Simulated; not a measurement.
Ru on the 1x1 (110) surface of rutile TiO2 (cut with top plane O), one in a 2x1 cell, energies for each (38.9 Å²). Energies are against an atom of hcp Ru, without zero-point or thermal terms; each row is named by its start.

Host crystal: rutile TiO2, with a band gap (PBE, scalar-relativistic without spin-orbit coupling).

Calculation: PBE (plane waves to 420 eV, PAW).

Model: 49-atom slab, 12.7 Å thick at the start under the adsorbate, 4x3x1 mesh, Fermi-Dirac 0.01 eV, dipole correction, 24 atoms held, the rest relaxed; each run with such symmetry as its start has; spin-polarised, no spin-orbit, no U, no dispersion correction.

A negative adsorption energy means that the adsorbate is more stable on the surface than in its reference. Starts that drift may end in the same place. Heights count from the host atoms within 0.3 Å of the top one. Moments of ungapped slabs depend on the mesh.

```tsv
starting site	E_ads (eV)	height (Å)	nearest host atom (Å)	bonded to	change of the vacuum step (eV)	lateral drift (Å)	moment (μB)
top O	5.97	1.97	O 1.95	O + 2 Ti	-2.19	0.0	2.2
over Ti at depth 1.1 Å	4.52	1.12	O 1.96	2 O + Ti	-1.56	0.0	2.1
over O at depth 1.2 Å	4.51	1.15	O 1.98	2 O + Ti	-1.78	2.0	2.0
```
